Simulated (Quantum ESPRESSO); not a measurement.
## Worked example: self-consistent single point of LaAu (Cmcm, 4 atoms in the cell) in Quantum ESPRESSO

Computed with LDA (PZ), GBRV 1.5 ultrasoft (LDA) pseudopotentials (plane waves; Quantum ESPRESSO).

The input file:

```fortran
&CONTROL
 calculation = 'scf'
 prefix = 'pwscf'
 outdir = './tmp/'
 pseudo_dir = './'
 tprnfor = .true.
 tstress = .true.
/
&SYSTEM
 ibrav = 0
 nat = 4
 ntyp = 2
 ecutwfc = 40
 ecutrho = 320
 occupations = 'smearing'
 smearing = 'marzari-vanderbilt'
 degauss = 0.0099958
/
&ELECTRONS
 conv_thr = 1.0e-11
 mixing_beta = 0.7
/
ATOMIC_SPECIES
La   138.9055  la_lda_v1.uspp.F.UPF
Au   196.9666  au_lda_v1.uspp.F.UPF
ATOMIC_POSITIONS {crystal}
La    0.86498000    0.13502000    0.75000000
La    0.13502000    0.86498000    0.25000000
Au    0.58700000    0.41300000    0.75000000
Au    0.41300000    0.58700000    0.25000000
K_POINTS {automatic}
7 7 6  1 1 1
CELL_PARAMETERS {bohr}
   3.77252640   -10.92320281     0.00000000
   3.77252640    10.92320281     0.00000000
   0.00000000     0.00000000     9.05719275
```

Output (repeated stretches shortened):

```
     Message from routine setup:
     using ibrav=0 with symmetry is DISCOURAGED, use correct ibrav instead
     G-vector sticks info
     --------------------
     sticks:   dense  smooth     PW     G-vecs:    dense   smooth      PW
     Sum        2095    1053    341                72157    25553    4729

     bravais-lattice index     =            0
     lattice parameter (alat)  =      11.5563  a.u.
     unit-cell volume          =     746.4589 (a.u.)^3
     number of atoms/cell      =            4
     number of atomic types    =            2
     number of electrons       =        44.00
     number of Kohn-Sham states=           26
     kinetic-energy cutoff     =      40.0000  Ry
     charge density cutoff     =     320.0000  Ry
     scf convergence threshold =      1.0E-11
     mixing beta               =       0.7000
     number of iterations used =            8  plain     mixing
     Exchange-correlation= SLA  PZ   NOGX NOGC
                           (   1   1   0   0   0   0   0)

     crystal axes: (cart. coord. in units of alat)
               a(1) = (   0.326447  -0.945215   0.000000 )
               a(2) = (   0.326447   0.945215   0.000000 )
               a(3) = (   0.000000   0.000000   0.783744 )

     reciprocal axes: (cart. coord. in units 2 pi/alat)
               b(1) = (  1.531641 -0.528980  0.000000 )
               b(2) = (  1.531641  0.528980 -0.000000 )
               b(3) = ( -0.000000  0.000000  1.275926 )

     ./la_lda_v1.uspp.F.UPF
     Pseudo is Ultrasoft + core correction, Zval = 11.0
     Using radial grid of  995 points,  8 beta functions with:
     Q(r) pseudized with  8 coefficients,  rinner =    1.700   1.700   1.700
                                                       1.700   1.700   1.700
                                                       1.700

     ./au_lda_v1.uspp.F.UPF
     Pseudo is Ultrasoft + core correction, Zval = 11.0
     Using radial grid of  985 points,  7 beta functions with:
     Q(r) pseudized with  6 coefficients,  rinner =    1.900   1.900   1.900
                                                       1.900   1.900   1.900
                                                       1.900

     atomic species   valence    mass     pseudopotential
     La               11.00   138.90550     La( 1.00)
     Au               11.00   196.96660     Au( 1.00)

      8 Sym. Ops., with inversion, found ( 4 have fractional translation)

   Cartesian axes

     site n.     atom                  positions (alat units)
         1        La     tau(   1) = (   0.3264473  -0.6899694   0.5878082  )
         2        La     tau(   2) = (   0.3264473   0.6899694   0.1959361  )
         3        Au     tau(   3) = (   0.3264473  -0.1644675   0.5878082  )
         4        Au     tau(   4) = (   0.3264473   0.1644675   0.1959361  )

     number of k points=    48  Marzari-Vanderbilt smearing, width (Ry)=  0.0100
                       cart. coord. in units 2pi/alat
        k(    1) = (   0.2188058   0.0000000   0.1063272), wk =   0.0272109
        k(    2) = (   0.2188058   0.0000000   0.3189816), wk =   0.0272109
        k(    3) = (   0.2188058   0.0000000   0.5316360), wk =   0.0272109
   [... 45 lines left out ...]

     Dense  grid:    72157 G-vectors     FFT dimensions: (  72,  72,  54)

     Smooth grid:    25553 G-vectors     FFT dimensions: (  48,  48,  40)

     Initial potential from superposition of free atoms

     starting charge      43.9425, renormalised to      44.0000

     negative rho (up, down):  1.671E-01 0.000E+00

     Self-consistent Calculation

     iteration #  1     ecut=    40.00 Ry     beta= 0.70
     Davidson diagonalization with overlap
     ethr =  1.00E-02,  avg # of iterations =  1.8

     negative rho (up, down):  1.221E-01 0.000E+00

     total energy              =    -433.92310493 Ry
     estimated scf accuracy    <       0.87194161 Ry

     iteration #  2     ecut=    40.00 Ry     beta= 0.70
     Davidson diagonalization with overlap
     ethr =  1.98E-03,  avg # of iterations =  5.3

     negative rho (up, down):  1.303E-01 0.000E+00

     total energy              =    -434.17536436 Ry
     estimated scf accuracy    <       2.22240096 Ry

     iteration #  3     ecut=    40.00 Ry     beta= 0.70
     Davidson diagonalization with overlap
     ethr =  1.98E-03,  avg # of iterations =  2.1

     negative rho (up, down):  1.353E-01 0.000E+00

     total energy              =    -434.44837296 Ry
     estimated scf accuracy    <       0.10942857 Ry

   [... 12 blocks of this kind left out ...]

     iteration # 16     ecut=    40.00 Ry     beta= 0.70
     Davidson diagonalization with overlap
     ethr =  1.04E-13,  avg # of iterations =  5.2

     negative rho (up, down):  1.311E-01 0.000E+00

     total energy              =    -434.48439983 Ry
     estimated scf accuracy    <          1.1E-11 Ry

     iteration # 17     ecut=    40.00 Ry     beta= 0.70
     Davidson diagonalization with overlap
     ethr =  1.00E-13,  avg # of iterations =  1.0

     negative rho (up, down):  1.311E-01 0.000E+00

     End of self-consistent calculation

          k = 0.2188 0.0000 0.1063 (  3189 PWs)   bands (ev):

   -20.8544 -20.7780  -4.7353  -4.5998  -4.4027  -4.3533  -4.2759  -4.1943
     6.0302   6.7377   6.8733   7.0603   7.0709   7.2360   7.4238   7.6626
     7.8996   7.9298   8.2365   8.9893  11.9116  12.4955  12.8197  13.1550
    13.4553  13.6586

          k = 0.2188 0.0000 0.3190 (  3191 PWs)   bands (ev):

   -20.8424 -20.7865  -4.6656  -4.6129  -4.4273  -4.3924  -4.3067  -4.2684
     6.3868   6.7334   7.0305   7.1866   7.1882   7.4281   7.4413   7.7385
     7.8450   7.8503   8.1476   9.2077  11.7697  12.1608  12.5564  12.9019
    13.2012  13.3647

   [... 46 blocks of this kind left out ...]

     the Fermi energy is    12.1963 ev

!    total energy              =    -434.48439983 Ry
     estimated scf accuracy    <          5.3E-12 Ry
     smearing contrib. (-TS)   =       0.00026959 Ry
     internal energy E=F+TS    =    -434.48466942 Ry

     The total energy is F=E-TS. E is the sum of the following terms:
     one-electron contribution =     -13.58076029 Ry
     hartree contribution      =      41.27181204 Ry
     xc contribution           =    -221.71930904 Ry
     ewald contribution        =    -240.45641212 Ry

     convergence has been achieved in  17 iterations

     negative rho (up, down):  1.311E-01 0.000E+00

     Forces acting on atoms (cartesian axes, Ry/au):

     atom    1 type  1   force =     0.00000000   -0.00379091    0.00000000
     atom    2 type  1   force =     0.00000000    0.00379091    0.00000000
     atom    3 type  2   force =     0.00000000    0.00272578   -0.00000000
     atom    4 type  2   force =     0.00000000   -0.00272578    0.00000000

     Total force =     0.006603     Total SCF correction =     0.000003

     negative rho (up, down):  1.311E-01 0.000E+00
          total   stress  (Ry/bohr**3)                   (kbar)     P=      -48.18
  -0.00029946   0.00000000   0.00000000          -44.05        0.00        0.00
   0.00000000  -0.00035458   0.00000000            0.00      -52.16        0.00
   0.00000000   0.00000000  -0.00032854            0.00        0.00      -48.33

   JOB DONE.
```

The run converged in 17 iterations.

The starting cell comes from a database of computed structures (which also holds hypothetical and non-ambient phases and stackings), without a prior relaxation at this level. With a pressure of about -5 GPa the cell is away from its equilibrium volume at this level.

Cost on one core of a shared machine: roughly 4 min.
